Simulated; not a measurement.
A periodic model of amorphous silicon (Si100):

```xyz
100
Lattice="12.5814 0.0000 0.0000 0.0000 12.5814 0.0000 0.0000 0.0000 12.5814" Properties=species:S:1:pos:R:3 pbc="T T T"
Si     1.3993     1.2246     9.8530
Si     7.6049    10.2601    10.9642
Si     7.8529     7.3826     3.5552
Si     4.1731     9.5042     0.9924
Si     0.8800     6.9938     1.3608
Si     1.7507     9.7201     9.7367
Si     6.7303     0.7160     8.7114
Si    10.2182     0.2887     8.7580
Si     4.8333     3.1021     5.9668
Si    11.6918     6.2185    10.5392
Si     1.9596    10.3616     1.3522
Si    12.2765     3.4651     3.0249
Si     8.9435    10.0874     7.1030
Si     7.5564     1.1831     6.5436
Si     4.3267     1.7915    11.9185
Si     1.0305     2.4016     6.5904
Si     5.2343    10.1830    11.5512
Si    11.9312    11.3084     8.7885
Si     5.7939     6.1601    11.3673
Si     0.4186     4.6945     1.1440
Si     8.9836    10.8009     3.7498
Si     8.7656     0.9329     1.6979
Si    11.2183     4.5901    12.2610
Si     8.9791     9.0886     9.3780
Si    12.5348     9.4887     0.3762
Si     9.4596    12.4470     6.5656
Si     1.4401     9.1304     7.4025
Si     5.4831     7.5110     9.2900
Si     6.6905     1.9082     2.3846
Si     7.1728     6.4511     7.5530
Si     5.7670     5.4506     1.1247
Si     8.7548     9.8666     0.4282
Si     9.4888     6.2993     7.4078
Si     3.5342    10.3414     4.6089
Si     1.4469     0.0052     0.8225
Si     2.7577    12.5568     4.7183
Si     3.7591     5.4585     2.4128
Si     7.4695     9.5034     2.4569
Si     8.0566     5.4680    11.0264
Si     2.6595     4.0043     0.8666
Si     3.5716     8.9259     6.4715
Si    11.7229     0.4512     0.6569
Si     2.9244     7.5795     0.0442
Si     0.0938     8.3605    10.9339
Si     3.6836     4.5941     4.6000
Si     7.4388     3.2248    11.1709
Si     9.5533     6.7495     9.6799
Si     1.9387    11.8871    11.1535
Si    10.8392     7.7165     6.1572
Si     9.2966     5.7741     0.4359
Si     5.1723    10.6729     2.9002
Si     3.6878     8.6673    10.5501
Si     6.4509     7.3455     5.4809
Si     0.7638     5.9458     4.9491
Si     8.3600    12.4348    10.2135
Si     8.0793     3.4548     6.0725
Si    10.1155     7.9862     0.1731
Si    10.1673     7.0236     3.9841
Si    11.2071     5.0296     4.4272
Si     8.7866     1.4323    11.9257
Si    10.7050     9.9343     5.3732
Si     2.6511     4.9761     9.4912
Si     4.3629     5.8263     8.0723
Si     6.8481     9.5996     6.1728
Si    10.8915     0.6547     4.7299
Si     0.3989     7.0550     6.9758
Si     6.8261    11.3928     4.5846
Si    11.6971     1.9137     9.6019
Si     7.8171     5.4319     2.2757
Si     3.4248     2.7408     9.8341
Si     3.6759     0.1151     6.9039
Si     3.4620     5.4504    11.6553
Si     4.2707    12.2020    10.9086
Si    10.7052    12.0447     2.6598
Si     3.1921     2.3036     7.4927
Si     3.0730     1.6466     1.3281
Si     1.4600     3.6902     4.6864
Si    11.9959    10.0147     3.2865
Si     8.0110     3.4879     3.6801
Si    12.5382    10.8236     6.6020
Si     6.2216     4.2340     7.5378
Si     2.1200     7.0564     3.3148
Si     0.4176     5.4379     8.7378
Si     4.6429     0.5930     2.9926
Si     5.9887     3.1515     0.4481
Si     4.9361    11.7690     8.6513
Si    10.2698     4.2739     6.4836
Si    10.1008     2.3508     3.2083
Si    10.9826     9.8490    10.3434
Si    10.9639     2.2662    11.8142
Si     0.5193     0.3330     5.5545
Si     5.3279     9.5407     7.9723
Si     1.7458     9.4023     3.4872
Si     5.9357     2.8183     9.3961
Si    10.7919    11.0100    12.4186
Si     5.5055     0.8236     5.3666
Si    11.4117     8.0085     2.1535
Si     1.6615    11.9222     8.4987
Si     4.1328     6.6796     5.8449
Si    11.9924     3.4904     7.8969
```

The numbers are results of PBE, scalar-relativistic without spin-orbit coupling (plane waves to 420 eV, PAW), not measurements.

The cell was made by melting and quenching with the CHGNet potential and then relaxed with DFT. The hot cell started wider than the set density and was brought back towards it in steps. It is the lowest in DFT energy of 4 quenches. It is a model cell: composition and starting density were chosen by hand, and all elements were melted together. No dispersion term was used. A short ab initio anneal came between quench and relaxation. Its density started from a set value of 2.33 and ended at 2.34 g/cm³. The quench (nominally 120 K/ps over its main leg) was far faster than any real one, so the model tends to hold more defects than a real film. One small periodic cell is one sample of the glass; other quenches scatter about these values. The volume was free in the relaxation, at fixed shape. Stress components on the final sampling reach 1.4 GPa. On a 2×2×2 Γ-centred mesh force components of up to 0.15 eV/Å stay, since the relaxation ran on one k-point at (1/4, 1/4, 1/4).

Neighbours within Si-Si 2.72 Å count as bonded.

Task: Give the coordination numbers, mean bond lengths and angles.

Result: 
```json
{
 "Mean coordination of Si": "4.12 (1 with 3, 86 with 4, 13 with 5)",
 "Mean Si-Si bond": "2.404 Å (spread 0.069 Å, 206 counted)",
 "Bond angle at Si": "mean 108.0°, spread 17.6°"
}
```

Task: Which atoms depart from the most common coordination of their element?

Result: Si6 has 5 (Si52 2.35 Å, Si27 2.43 Å, Si44 2.46 Å, Si98 2.53 Å, Si48 2.60 Å); Si28 has 5 (Si63 2.36 Å, Si92 2.42 Å, Si52 2.48 Å, Si19 2.50 Å, Si30 2.64 Å); Si48 has 5 (Si73 2.37 Å, Si1 2.38 Å, Si35 2.41 Å, Si6 2.60 Å, Si98 2.67 Å); Si51 has 5 (Si34 2.39 Å, Si4 2.45 Å, Si67 2.47 Å, Si84 2.56 Å, Si38 2.62 Å); Si57 has 3 (Si32 2.34 Å, Si97 2.37 Å, Si50 2.37 Å); Si61 has 5 (Si49 2.36 Å, Si80 2.38 Å, Si78 2.46 Å, Si13 2.47 Å, Si21 2.52 Å); Si70 has 5 (Si62 2.39 Å, Si75 2.39 Å, Si15 2.46 Å, Si1 2.53 Å, Si94 2.55 Å); Si71 has 5 (Si75 2.32 Å, Si86 2.35 Å, Si36 2.37 Å, Si96 2.49 Å, Si98 2.68 Å); Si74 has 5 (Si21 2.39 Å, Si65 2.40 Å, Si42 2.45 Å, Si78 2.49 Å, Si22 2.62 Å); Si81 has 5 (Si94 2.35 Å, Si9 2.38 Å, Si30 2.41 Å, Si56 2.49 Å, Si63 2.51 Å); Si84 has 5 (Si29 2.51 Å, Si76 2.52 Å, Si96 2.54 Å, Si51 2.56 Å, Si36 2.63 Å); Si96 has 5 (Si14 2.39 Å, Si9 2.45 Å, Si71 2.49 Å, Si67 2.53 Å, Si84 2.54 Å); Si97 has 5 (Si57 2.37 Å, Si78 2.38 Å, Si5 2.42 Å, Si58 2.42 Å, Si25 2.57 Å); Si98 has 5 (Si1 2.33 Å, Si18 2.41 Å, Si6 2.53 Å, Si48 2.67 Å, Si71 2.68 Å; Si80 at 2.78 Å just beyond).
